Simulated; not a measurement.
Consider the following.

```
O2Si
1.0
    4.99265     0.00000     0.00000
    0.00000     4.99265     0.00000
    0.00000     0.00000     6.93393
Si O
4 8
Direct
  0.30134   0.30134   0.50000
  0.19866   0.80134   0.75000
  0.69866   0.69866   0.00000
  0.80134   0.19866   0.25000
  0.10643   0.23861   0.32011
  0.26139   0.60643   0.57011
  0.89357   0.76139   0.82011
  0.73861   0.39357   0.07011
  0.60643   0.26139   0.42989
  0.76139   0.89357   0.17989
  0.39357   0.73861   0.92989
  0.23861   0.10643   0.67989
```

Space group of this cell: P4_12_12. The cell is taken as given.

Calculation: r2SCAN (plane waves, PAW).

The current runs along the normal of the first two printed vectors; no spin-orbit coupling. Scaled by the factor s: the length along the current (ions clamped). The meshes follow the cell: 6×6×6 and 6×6 across at s = 0.97, 6×6×6 and 6×6 across at s = 1.00, 6×6×4 and 6×6 across at s = 1.03.

| s | mean pressure (GPa) | slowest mid-gap decay constant κ (1/Å) |
|---|---|---|
| 0.97 | 5.8 | 0.556 |
| 1.00 | 0.1 | 0.545 |
| 1.03 | -4.8 | ? |

**Question.** Take the slope of the slowest mid-gap decay constant κ against ln s from the two given rows, extrapolate to s = 1.03, and say what the run there gives.

**Answer.** Slope = (0.556 − 0.545) / ln 0.97 = -0.361 1/Å. The line gives 0.545 + (-0.361) × ln 1.03 = 0.534 1/Å. The run gives 0.533 1/Å, 0.001 1/Å under the line, 12 % of the predicted step.
